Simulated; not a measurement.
## Response to strain in PbTiO3

Base system: PbTiO3 (space group P4mm, No. 99; a = 3.842 Å, c = 4.487 Å).

Strains are applied to the cell and any free atomic positions relax.

Level of theory: r2SCAN, scalar-relativistic without spin-orbit coupling.

Notes on the quantities. pressure: mean of the normal stresses, compression positive.

| isotropic strain (%) | pressure (GPa) |
|---|---|
| -5.06 | 25.5 |
| 0 | 0.0 |
| 2.31 | -5.9 |
| 5.26 | ? |
| 5.83 | -10.8 |

### Question
Fit P = P₀ − Bδ + Cδ² with δ = (1 + ε)³ − 1 to the rows shown and predict the withheld row.

### Answer
Least squares on the printed values gives P₀ = 0.5 GPa, B = 123 GPa (at held cell shape), C = 339 GPa (largest residual 0.6 GPa); this predicts -10.6 GPa, and the run gives -10.2 GPa, 0.4 higher.

No phonon test of stability was made. The final runs are not spin-polarised.
